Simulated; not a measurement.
A structure of TiAl (0 0 1) on hexagonal La2O3 (0 0 1), one O vacancy in the substrate near each interface, below the outermost La layer (film strained to the substrate, started from cuts of the bulks and a machine-learned relaxation) off equilibrium:

```
CELL_PARAMETERS angstrom
      3.94066     0.00000     0.00778
      1.97033    10.23813     0.06843
      0.54914     2.72610    24.87291
ATOMIC_POSITIONS crystal
  La 0.45489 0.05271 0.24476
  La 0.80494 0.38554 0.24366
  La 0.14785 0.70199 0.23635
  La 0.88586 0.20529 0.12394
  La 0.21610 0.52635 0.11875
  La 0.62171 0.85733 0.10550
  O  0.33665 0.29788 0.18189
  O  0.73812 0.59286 0.18842
  O  0.46901 0.05017 0.14385
  O  0.77685 0.42180 0.10067
  O  0.15984 0.76847 0.13713
  O  0.73375 0.21041 0.03385
  O  0.01483 0.64023 0.03211
  O  0.38210 0.84881 0.02315
  La 0.44886 0.98755 0.49955
  La 0.80930 0.31803 0.49382
  La 0.06868 0.64189 0.49270
  La 0.89628 0.13554 0.37494
  La 0.24658 0.45476 0.37211
  La 0.58359 0.77767 0.36593
  O  0.34165 0.22826 0.42268
  O  0.71775 0.55670 0.42271
  O  0.46186 0.00721 0.35489
  O  0.80582 0.35119 0.34216
  O  0.13207 0.69587 0.33974
  O  0.90612 0.14134 0.26943
  O  0.25326 0.48402 0.27300
  O  0.58213 0.82795 0.25904
  O  0.41868 0.94930 0.59140
  O  0.75625 0.34279 0.58741
  O  0.08641 0.58756 0.58629
  O  0.90210 0.08769 0.48754
  O  0.25605 0.42693 0.49645
  O  0.49370 0.78200 0.47442
  Ti 0.53831 0.24434 0.64371
  Ti 0.92167 0.44645 0.63650
  Ti 0.30129 0.64142 0.64483
  Ti 0.70704 0.84283 0.64823
  Ti 0.12959 0.03779 0.64577
  Al 0.61771 0.01912 0.72883
  Al 0.02004 0.22166 0.72675
  Al 0.42104 0.41805 0.72518
  Al 0.81989 0.61202 0.72774
  Al 0.21819 0.81663 0.72963
  Ti 0.51562 0.19845 0.80851
  Ti 0.91757 0.39387 0.80989
  Ti 0.31906 0.58890 0.80962
  Ti 0.71928 0.79019 0.80853
  Ti 0.11547 0.99694 0.80958
  Al 0.61353 0.97219 0.88872
  Al 0.01180 0.17673 0.89085
  Al 0.41321 0.36865 0.89346
  Al 0.81018 0.56620 0.89231
  Al 0.21507 0.76682 0.88970
  Ti 0.51870 0.14921 0.97649
  Ti 0.89841 0.34208 0.97984
  Ti 0.27995 0.54955 0.97545
  Ti 0.71179 0.74384 0.97561
  Ti 0.11370 0.94999 0.96632
```

These are PBE (plane waves to 420 eV, PAW) values and carry that method's errors. No spin–orbit coupling; the runs are not spin-polarised. Its k-point mesh 7×3×1, Fermi–Dirac width 0.05 eV.

### Question
What forces act on the atoms (eV/Å, in the order given), and what is the pressure?

### Answer
```
atom      Fx      Fy      Fz
----  ------  ------  ------
La1   -0.006   0.210   0.147
La2    0.020  -0.023   0.029
La3    0.043  -0.208  -0.069
La4   -0.167  -0.028   0.179
La5    0.198   0.289   0.527
La6   -0.137  -0.197   0.068
O7     0.063   0.063   0.010
O8    -0.055  -0.138   0.134
O9     0.015   0.057   0.199
O10   -0.049  -0.258  -0.351
O11    0.066   0.104   0.278
O12   -0.004  -0.150   0.088
O13    0.130  -0.466  -0.568
O14   -0.176   0.232  -0.397
La15  -0.112   0.333   0.193
La16  -0.099  -0.060  -0.328
La17   0.179  -0.325  -0.061
La18   0.027   0.333   0.087
La19   0.076  -0.128   0.087
La20  -0.059  -0.135  -0.147
O21    0.058   0.158  -0.154
O22   -0.047  -0.083  -0.029
O23    0.021  -0.180  -0.012
O24   -0.006  -0.040  -0.128
O25    0.055   0.075   0.073
O26    0.007  -0.076  -0.070
O27    0.000   0.090   0.045
O28    0.050  -0.055   0.025
O29    0.011  -0.100   0.119
O30   -0.374  -0.381   0.346
O31    0.103   0.258   0.126
O32    0.089  -0.186  -0.229
O33   -0.071   0.177  -0.139
O34   -0.005  -0.072  -0.361
Ti35  -0.034   0.291   0.183
Ti36   0.008   0.161   0.411
Ti37   0.225  -0.177   0.433
Ti38  -0.396   0.446   0.484
Ti39   0.400  -0.559   0.456
Al40  -0.043   0.023  -0.295
Al41  -0.054  -0.072  -0.286
Al42  -0.009   0.023  -0.159
Al43   0.026   0.137  -0.284
Al44   0.047  -0.043  -0.338
Ti45  -0.062   0.122  -0.115
Ti46  -0.035  -0.042   0.053
Ti47   0.038   0.021  -0.022
Ti48  -0.078   0.080  -0.065
Ti49  -0.043  -0.094   0.128
Al50  -0.138   0.002   0.143
Al51  -0.085  -0.102   0.247
Al52   0.015   0.105   0.177
Al53   0.009   0.099   0.236
Al54  -0.027   0.015   0.304
Ti55   0.474   0.567  -0.590
Ti56  -0.515  -0.352  -0.431
Ti57   0.362   0.468  -0.262
Ti58  -0.213   0.234  -0.307
Ti59   0.286  -0.440   0.179
```

Pressure: 0.82 GPa.
